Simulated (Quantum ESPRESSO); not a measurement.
Output of a Quantum ESPRESSO run (abridged):

```
     Message from routine setup:
     using ibrav=0 with symmetry is DISCOURAGED, use correct ibrav instead
     G-vector sticks info
     --------------------
     sticks:   dense  smooth     PW     G-vecs:    dense   smooth      PW
     Sum        2463    2463    749                77605    77605   13067

     bravais-lattice index     =            0
     lattice parameter (alat)  =       9.0726  a.u.
     unit-cell volume          =     574.8742 (a.u.)^3
     number of atoms/cell      =            5
     number of atomic types    =            2
     number of electrons       =        67.00
     number of Kohn-Sham states=           41
     kinetic-energy cutoff     =     100.0000  Ry
     charge density cutoff     =     400.0000  Ry
     scf convergence threshold =      1.0E-11
     mixing beta               =       0.4000
     number of iterations used =            8  plain     mixing
     Exchange-correlation= PBESOL
                           (   1   4  10   8   0   0   0)

     crystal axes: (cart. coord. in units of alat)
               a(1) = (  -0.577350   0.577350   0.577350 )
               a(2) = (   0.577350  -0.577350   0.577350 )
               a(3) = (   0.577350   0.577350  -0.577350 )

     reciprocal axes: (cart. coord. in units 2 pi/alat)
               b(1) = (  0.000000  0.866025  0.866025 )
               b(2) = (  0.866025  0.000000  0.866025 )
               b(3) = (  0.866025  0.866025  0.000000 )

     ./Mn.upf
     Pseudo is Norm-conserving + core correction, Zval = 15.0
     Using radial grid of 1448 points,  6 beta functions with:

     ./Ga.upf
     Pseudo is Norm-conserving + core correction, Zval = 13.0
     Using radial grid of 1902 points,  6 beta functions with:

     atomic species   valence    mass     pseudopotential
     Mn               15.00    54.93800     Mn( 1.00)
     Ga               13.00    69.72300     Ga( 1.00)

     Starting magnetic structure
     atomic species   magnetization
     Mn              0.267
     Ga              0.000

     48 Sym. Ops., with inversion, found

   Cartesian axes

     site n.     atom                  positions (alat units)
         1        Mn     tau(   1) = (   0.0000000   0.0000000   0.0000000  )
         2        Ga     tau(   2) = (   0.2886751   0.2886751  -0.2886751  )
         3        Ga     tau(   3) = (   0.2886751  -0.2886751   0.2886751  )
         4        Ga     tau(   4) = (   0.2886751   0.2886751   0.2886751  )
         5        Ga     tau(   5) = (  -0.2886751   0.2886751   0.2886751  )

     number of k points=    16  Fermi-Dirac smearing, width (Ry)=  0.0073
                       cart. coord. in units 2pi/alat
        k(    1) = (   0.0000000   0.0000000   0.0000000), wk =   0.0046296
        k(    2) = (   0.1443376   0.1443376   0.0000000), wk =   0.0555556
        k(    3) = (   0.2886751   0.2886751   0.0000000), wk =   0.0555556
   [... 13 lines left out ...]

     Dense  grid:    77605 G-vectors     FFT dimensions: (  60,  60,  60)

     Initial potential from superposition of free atoms

     starting charge      66.9897, renormalised to      67.0000

     Self-consistent Calculation

     iteration #  1     ecut=   100.00 Ry     beta= 0.40
     Davidson diagonalization with overlap
     ethr =  1.00E-02,  avg # of iterations =  3.6

     total energy              =    -827.27355659 Ry
     estimated scf accuracy    <       2.52470183 Ry

     total magnetization       =     1.00 Bohr mag/cell
     absolute magnetization    =     1.90 Bohr mag/cell

     iteration #  2     ecut=   100.00 Ry     beta= 0.40
     Davidson diagonalization with overlap
     ethr =  3.77E-03,  avg # of iterations =  4.1

     total energy              =    -827.53065608 Ry
     estimated scf accuracy    <      13.83161027 Ry

     total magnetization       =     0.20 Bohr mag/cell
     absolute magnetization    =     0.43 Bohr mag/cell

     iteration #  3     ecut=   100.00 Ry     beta= 0.40
     Davidson diagonalization with overlap
     ethr =  3.77E-03,  avg # of iterations =  4.2

     total energy              =    -828.36096346 Ry
     estimated scf accuracy    <       0.25186807 Ry

     total magnetization       =     0.91 Bohr mag/cell
     absolute magnetization    =     1.94 Bohr mag/cell

   [... 14 blocks of this kind left out ...]

     iteration # 18     ecut=   100.00 Ry     beta= 0.40
     Davidson diagonalization with overlap
     ethr =  1.28E-12,  avg # of iterations =  3.2

     total energy              =    -828.45245613 Ry
     estimated scf accuracy    <          6.1E-11 Ry

     total magnetization       =     0.45 Bohr mag/cell
     absolute magnetization    =     0.64 Bohr mag/cell

     iteration # 19     ecut=   100.00 Ry     beta= 0.40
     Davidson diagonalization with overlap
     ethr =  1.00E-13,  avg # of iterations =  4.1

     Magnetic moment per site  (integrated on atomic sphere of radius R)
     atom   1 (R=0.206)  charge= 13.2742  magn=  0.5107
     atom   2 (R=0.206)  charge= 10.9706  magn= -0.0107
     atom   3 (R=0.206)  charge= 10.9706  magn= -0.0107
     atom   4 (R=0.206)  charge= 10.9706  magn= -0.0107
     atom   5 (R=0.206)  charge= 10.9706  magn= -0.0107

     End of self-consistent calculation

 ------ SPIN UP ------------

          k = 0.0000 0.0000 0.0000 (  9693 PWs)   bands (ev):

   -67.1007 -36.0228 -36.0228 -36.0228  -3.1949  -3.1949  -3.1435  -3.0908
    -3.0908  -3.0277  -3.0277  -3.0277  -2.8956  -2.8956  -2.8956  -2.8456
    -2.8456  -2.8456  -2.7411  -2.7411  -2.7411  -2.5934  -2.5934  -2.5934
     0.9954   7.9795   7.9795   7.9795  10.1958  10.1958  10.1958  10.6882
    10.6882  10.9668  10.9668  10.9668  13.4796  13.4796  13.4796  15.6814
    16.3567

          k = 0.1443 0.1443 0.0000 (  9727 PWs)   bands (ev):

   -67.1007 -36.0232 -36.0230 -36.0228  -3.1798  -3.1604  -3.1194  -3.0724
    -3.0653  -3.0348  -3.0034  -3.0025  -2.9061  -2.8953  -2.8876  -2.8607
    -2.8445  -2.8445  -2.7587  -2.7483  -2.7483  -2.6396  -2.6166  -2.6152
     1.2679   7.0762   7.5434   7.7948   9.5830  10.1417  10.1497  10.1908
    10.3734  11.4547  11.6412  11.7126  13.7580  13.9746  14.1385  16.5612
    16.8917

   [... 14 blocks of this kind left out ...]

 ------ SPIN DOWN ----------

          k = 0.0000 0.0000 0.0000 (  9693 PWs)   bands (ev):

   -66.5777 -35.4742 -35.4742 -35.4742  -3.2001  -3.2001  -3.1475  -3.0952
    -3.0952  -3.0331  -3.0331  -3.0331  -2.8995  -2.8995  -2.8995  -2.8497
    -2.8497  -2.8497  -2.7456  -2.7456  -2.7456  -2.5983  -2.5983  -2.5983
     0.9901   8.0601   8.0601   8.0601  10.1871  10.1871  10.1871  10.9655
    10.9655  10.9655  11.2549  11.2549  13.7527  13.7527  13.7527  15.7699
    16.4515

          k = 0.1443 0.1443 0.0000 (  9727 PWs)   bands (ev):

   -66.5777 -35.4747 -35.4744 -35.4742  -3.1850  -3.1655  -3.1234  -3.0770
    -3.0697  -3.0403  -3.0088  -3.0079  -2.9101  -2.8992  -2.8916  -2.8648
    -2.8486  -2.8486  -2.7633  -2.7529  -2.7529  -2.6447  -2.6216  -2.6202
     1.2626   7.1016   7.6027   7.8370   9.6587  10.1348  10.2497  10.4761
    10.6755  11.7213  11.7284  12.0734  13.9697  14.1728  14.3326  16.6407
    16.9363

   [... 14 blocks of this kind left out ...]

     the Fermi energy is    12.1110 ev

!    total energy              =    -828.45245613 Ry
     estimated scf accuracy    <          7.8E-12 Ry
     smearing contrib. (-TS)   =      -0.00534280 Ry
     internal energy E=F+TS    =    -828.44711332 Ry

     The total energy is F=E-TS. E is the sum of the following terms:
     one-electron contribution =    -361.60188724 Ry
     hartree contribution      =     239.17889334 Ry
     xc contribution           =    -201.98655355 Ry
     ewald contribution        =    -504.03756587 Ry

     total magnetization       =     0.45 Bohr mag/cell
     absolute magnetization    =     0.64 Bohr mag/cell

     convergence has been achieved in  19 iterations

     Forces acting on atoms (cartesian axes, Ry/au):

     atom    1 type  1   force =     0.00000000    0.00000000    0.00000000
   [... zero for the other atoms too ...]

     Total force =     0.000000     Total SCF correction =     0.000000

          total   stress  (Ry/bohr**3)                   (kbar)     P=      -16.68
  -0.00011340   0.00000000   0.00000000          -16.68        0.00        0.00
   0.00000000  -0.00011340   0.00000000            0.00      -16.68        0.00
   0.00000000   0.00000000  -0.00011340            0.00        0.00      -16.68

   JOB DONE.
```

Question: Reconstruct the input of this run.

Answer: Other spellings and defaults could give the same log, and not every line can be read from it. The input that was run (DFT, PBEsol, plane waves, PseudoDojo standard norm-conserving (PBESOL) pseudopotentials):

```fortran
&control
 calculation = 'scf'
 prefix = 'MnGa4'
 outdir = './tmp'
 pseudo_dir = './'
 tprnfor = .true.
 tstress = .true.
/
&system
 ibrav = 0
 nat = 5
 ntyp = 2
 ecutwfc = 100
 occupations = 'smearing'
 smearing = 'fd'
 degauss = 0.0073499
 nspin = 2
 starting_magnetization(1) = 0.267
/
&electrons
 conv_thr = 1.0e-11
 mixing_beta = 0.4
/
ATOMIC_SPECIES
Mn    54.9380  Mn.upf
Ga    69.7230  Ga.upf
ATOMIC_POSITIONS crystal
Mn    0.000000000    0.000000000    0.000000000
Ga    0.000000000    0.000000000    0.500000000
Ga    0.000000000    0.500000000    0.000000000
Ga    0.500000000    0.500000000    0.500000000
Ga    0.500000000    0.000000000    0.000000000
K_POINTS automatic
6 6 6  0 0 0
CELL_PARAMETERS angstrom
  -2.771865000     2.771865000     2.771865000
   2.771865000    -2.771865000     2.771865000
   2.771865000     2.771865000    -2.771865000
```

The starting cell comes from a database of computed structures (which also holds hypothetical and non-ambient phases and stackings), without a prior relaxation at this level. The moments shrank to a small part of their start, a low-spin state that need not be the lowest.
